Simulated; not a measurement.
## Step by step: surface energy of the TaC(100) slab, the mean of its two faces

This concerns the surface energy of the TaC(100) slab, the mean of its two faces. Reaction: 8 TaC (rock salt) → cell A.

A: a slab of TaC (rock salt, Fm-3m) cut along (100), 16 atoms, oblique cell of 3.16 × 4.48 Å (10.0 Å²), symmetry P4/nmm within 0.02 Å, 15.8 Å thick under 16 Å of vacuum, in-plane vectors held at the crystal's; planes from bottom to top: TaC × 8; all atoms within 0.5 Å of the crystal's sites, in a cell too small to show a reconstruction; spin state with PBE: run without spin.

The program with PAW potentials; structures come from PBE relaxations, nuclei static, no net charge. The program runs with its PAW set soft_1. A dispersion term (D3(BJ), or D4 for r2SCAN) was computed beside these levels and is taken off wherever the name lacks it. Space groups of crystals are read within 0.01 Å. Spin-orbit coupling is left out.

Total energies of the cells in eV, at zero smearing width. They compare only within one column; the weights balance every element.

| cell | atoms | weight | PBE |
|---|---|---|---|
| A: TaC(100) slab | 16 | +1 | -81481.00364 |
| TaC (rock salt) | 2 | −8 | -10185.36995 |

PBE: (-81481.00364) − 8 × (-10185.36995) = 1.9559 eV; dividing by 2 × 10.017 Å² and converting at 16.022 J/m² per eV/Å² gives 1.56 J/m².
